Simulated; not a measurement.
free sheet of monolayer 1T SnSe2: Sn16Se32, 3 atomic planes, area 207 Å², cell height 16.2 Å with vacuum; both faces free, started from the relaxed sheet, in-plane cell fixed at 1.000 times the relaxed lattice. The numbers are results of PBE, large-core Se (plane waves, PAW), not measurements. Mean temperature 303 K, 12.0 ps sampled after 4.5 ps of Langevin dynamics; k-points: Γ only; no spin polarisation or spin-orbit coupling.

A denser in-plane k-mesh moves the forces of one frame by 0.03 eV/Å rms. Bonds are counted up to Se-Sn 3.31 Å; heights count from the centre of mass. The in-plane rms motion is per axis, so that it compares directly with the normal one.

```tsv
plane (from the bottom)	atoms	start height (Å)	mean height (Å)	spread of site heights (Å)	rms motion, normal (Å)	rms motion, in plane (Å)	in-plane shift from the start (Å)	coordination
1	Se16	-1.60	-1.60	0.00	0.12	0.11	0.00	3.0
2	Sn16	0.00	[?]	[?]	[?]	[?]	[?]	[?]
3	Se16	1.60	[?]	[?]	[?]	[?]	[?]	[?]
```

Complete the blanks.


- 3, mean height (Å): 1.60
- 3, spread of site heights (Å): 0.00
- 3, rms motion, normal (Å): 0.12
- 3, rms motion, in plane (Å): 0.11
- 3, in-plane shift from the start (Å): 0.00
- 3, coordination: 3.0
- 2, mean height (Å): 0.00
- 2, spread of site heights (Å): 0.01
- 2, rms motion, normal (Å): 0.15
- 2, rms motion, in plane (Å): 0.08
- 2, in-plane shift from the start (Å): 0.00
- 2, coordination: 6.0
